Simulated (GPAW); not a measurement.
# σyy against uniaxial strain in rock-salt HfC (space group 225): C12 (GPAW, PBE)

```yaml
crystal:
  lattice:
    - [0.00000, 2.32962, 2.32962]
    - [2.29467, 0.00000, 2.32962]
    - [2.29467, 2.32962, 0.00000]
  atoms:
    - { symbol: Hf, position: [0.00000, 0.00000, 0.00000] }
    - { symbol: C, position: [0.50000, 0.50000, 0.50000] }
```

Method: PBE, GPAW PAW datasets PBE (gpaw-data 1.0.1) (plane waves; GPAW 25.7.0). Settings: mode = pw; ecut = 1040 eV; xc = PBE; kpts = 24 24 24; mesh shift (steps) = 0 0 0; occupations.name = fermi-dirac; occupations.width = 0.05 eV; nbands = -8; convergence.density = 1e-06 e/electron; convergence.energy = 1e-06 eV/electron; symmetry.symmorphic = false; symmetry.tolerance = 0.0005; maxiter = 100. The cell above is the first row's. The rows stretch one cube axis (x) by the strain ε and hold the other two. Stress is positive in tension. In all rows fractional positions and the k mesh are held.

| ε (%) | σyy (GPa) |
|---|---|
| -1.5 | -1.52 |
| -1.0 | -0.98 |
| -0.5 | -0.44 |
| 0.0 | 0.08 |
| 0.5 | 0.60 |
| 1.0 | 1.10 |
| 1.5 | 1.60 |
| 2.0 | ? |

Q: Using a parabola, estimate the missing σyy at ε = 2.0 from the other rows, showing the fit.

A: Least squares gives σyy = 0.082 + 1.0400·ε - 0.0190·ε². Residuals (row less fit): 0.001, -0.003, 0.003, -0.002, 0.003, -0.003, 0.001; standard error 0.003 (degrees of freedom: 4). The slope at ε = 0, 1.0400 GPa per cent, gives C12 ≈ 100 × 1.0400 = 104 GPa, for the static lattice. At the withheld row, σyy = 0.082 + 1.0400 × 2.0 - 0.0190 × 2.0² = 2.086 GPa. The calculation gives 2.08 GPa, 0.006 GPa below the prediction (0.2 % of the range of σyy in the table). The row lies outside the fitted rows, so this is an extrapolation. From the scatter of the fitted rows alone, a prediction at this place has a standard error of 0.006 GPa, so the miss is 1.0 times that.

Carrying the step between the two nearest rows on in a straight line would have given 2.10, off by 0.02; series whose last step already gives the withheld value aren't shown. The reference cell has the volume at which an earlier scan in this program and functional put its minimum by a fit. The runs keep the symmetry of the cell, so they don't test it for distortions. The unstrained cell stands at a pressure of -0.08 GPa, and the constants belong to that pressure. By symmetry this strain leaves no force on the atoms; the largest in the rows is 0.000 eV/Å. Spin-orbit coupling is off. Without a gap such slopes are sensitive to mesh and smearing. Cutoffs and mesh are single choices, not tested for convergence of this quantity. Series with a scatter that would blur these digits, or in which a gap closes, are not shown. Strain series were run only where this level's volume lies within 10 % of a first guess from the measured size.
